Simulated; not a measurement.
Functionals compared on F on the 1x1 (11-20) surface of corundum (cut with top plane 3 O), one in a 1x1 cell, started at the site 'top Al', in the program (plane waves, PAW). The structure was relaxed with PBE; the other rows are single points on it, each with its references at the same level. Cutoff 420 eV (500 eV for r2SCAN). The points keep PBE's geometry, so the relaxation of a polaron and the settling of charge on one site are left out.

Host crystal: corundum, with a band gap (PBE, scalar-relativistic without spin-orbit coupling).

Set-up: 31 atoms, 6.6 Å thick at the start under the adsorbate (thin: gaps and levels are the slab's own); mesh 4x3x1; 0.01 eV smearing; dipole correction on; 13 atoms held, the rest relaxed; no symmetry held; spin-polarised, ending with about 1.0 μB a cell, a value that depends on the mesh; orders that need a larger cell were not tried, no spin-orbit, no U, no dispersion correction. The slab shows no gap over 0.04 eV on its mesh. At the end it is bonded to 2 Al. In PBE it is, or lies within 0.03 eV of, the lowest of the starts that converged. These notes are the PBE run's. RPBE: It ends with 0.78 μB a cell, the small moments on the held bottom O being reversed from PBE's. The program's check for a lower electronic state was not made. r2SCAN: Charge is shared differently across the thin slab (the top vacuum level lies 0.02 eV above the bottom one, against 0.56 eV in PBE), and the work function of the top face carries this difference. The program's check for a lower electronic state was not made. Adsorption energies are against ½ F2(g). A negative adsorption energy means that the adsorbate is more stable on the surface than in its reference.

```json
[
 {"functional": "PBE", "adsorption energy (eV)": "-2.35", "work function of the top face (eV)": "7.52", "rough cost of the single point": "–"},
 {"functional": "RPBE", "adsorption energy (eV)": "?", "work function of the top face (eV)": "?", "rough cost of the single point": "around 7 core-minutes (rough)"},
 {"functional": "r2SCAN", "adsorption energy (eV)": "-2.76", "work function of the top face (eV)": "7.25", "rough cost of the single point": "around 11 core-minutes (rough)"}
]
```

### Question
Complete the blanks.

### Answer

- RPBE, adsorption energy (eV): -2.18
- RPBE, work function of the top face (eV): 7.34

The program is a quantum-chemistry and plane-wave code.
